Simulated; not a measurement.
Start from AlP in the zinc blende structure (space group F-43m, No. 216; a = 5.508 Å).

Level of theory: plane-wave PAW DFT at the PBE level (unnamed code 420 eV), no spin-orbit coupling.

Base values:

| Quantity | Value |
|---|---|
| Electron mass | 0.81 mₑ along k, 0.25 mₑ across (at X) |
| Width of the top valence band | 2.72 eV |
| Smallest direct gap | 3.09 eV |

It is then changed as follows: every lattice vector is stretched by 1.41 %, atoms relaxed at fixed cell.

**Question.** What happens to the electron mass?

**Answer.** The electron mass goes from 0.81 mₑ along k, 0.25 mₑ across (at X) to 0.86 mₑ along k, 0.26 mₑ across (at X).

**Question.** Estimate the effect on the width of the top valence band.

**Answer.** The width of the top valence band drops by 0.13 eV, from 2.72 eV to 2.59 eV.

**Question.** What does the calculation give for the smallest direct gap after the change?

**Answer.** The smallest direct gap drops by 0.352 eV, from 3.09 eV to 2.73 eV.

**Question.** What does the calculation give for the mean deformation potential ΔEg/Δln V of the indirect gap (Γ to X) over this change?

**Answer.** The mean deformation potential ΔEg/Δln V of the indirect gap amounts to +1.8 eV: this gap widens from 1.63 eV to 1.71 eV, while the direct gap at Γ shrinks.

The starting cell is relaxed to zero pressure; only the stretched cell carries an imposed strain. Effective masses come from finite differences of ±0.01 Å⁻¹. Along k means along the line from Γ to the band edge. Whether these cells are dynamically stable was not tested.
